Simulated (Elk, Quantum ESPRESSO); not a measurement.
# Code comparison for TmAlSi (Cmcm, 6 atoms in the cell)

Self-consistent single point.

```yaml
crystal:
  lattice:
    - [1.97663, -5.06647, 0.00000]
    - [1.97663, 5.06647, 0.00000]
    - [0.00000, 0.00000, 5.62374]
  atoms:
    - { symbol: Tm, position: [0.69542, 0.30458, 0.75000], spin: 2.0 }
    - { symbol: Tm, position: [0.30458, 0.69542, 0.25000], spin: 2.0 }
    - { symbol: Al, position: [0.00000, 0.00000, 0.00000] }
    - { symbol: Al, position: [0.00000, 0.00000, 0.50000] }
    - { symbol: Si, position: [0.39977, 0.60023, 0.75000] }
    - { symbol: Si, position: [0.60023, 0.39977, 0.25000] }
```
(The spins are starting values, not results.)

All programs got the same cell, k-point mesh and kind of occupations, and the same starting moments (in Elk's words: spinpol = true; swidth = 0.00367493 Ha); potentials, basis and cutoffs are each program's usual ones.

| code | model | size of the net moment (μB/atom) | cutoff |
|---|---|---|---|
| Elk | PBEsol, all-electron FP-LAPW, Elk's shipped species files, default APW+lo basis | 0.45 | rgkmax 7 |
| Quantum ESPRESSO | PBEsol, SSSP 1.1.2 efficiency (PBE) pseudopotentials | 0.46 | 50 Ry |

The spread over the programs that give each value: size of the net moment within 0.01 μB/atom.

The starting cell comes from a database of computed structures (which also holds hypothetical and non-ambient phases and stackings), without a prior relaxation at this level. On Elk's run: Spin-orbit coupling is off. The magnetic order is the one reached from the typed start; others were not searched systematically. With U or open f shells several self-consistent states can exist. The f electrons are in the valence without U or exact exchange, which can misplace them near the Fermi level. Spin-orbit terms, which matter for f shells, are left out. Values depend on the basis (sphere radii, cutoffs, local orbitals), which need not be converged. Without a gap this mesh is coarse (it stands for a supercell whose shortest vector is 17 Å).

Problem. Why do the programs differ, and what cannot be compared?

Solution. Differences of this kind can come from the potentials, where these differ, and from what each basis and cutoff leave unconverged. The zero of total energies and Fermi levels follows the potentials and each program's conventions, so they are not compared here. Elk treats all electrons, but the usual bases taken here (sphere radii, linearisation, local orbitals, empty states) were not tested for convergence, so the values are no reference for the others. Site moments depend on each program's spheres or projections; the total moment of the cell does not.

The shared mesh is coarse (it stands for a supercell whose shortest vector is 17 Å), so the values are not converged in it.

Left out of this page: unnamed code (with a known weakness of the program); FLEUR (stopped by limits of time or memory).
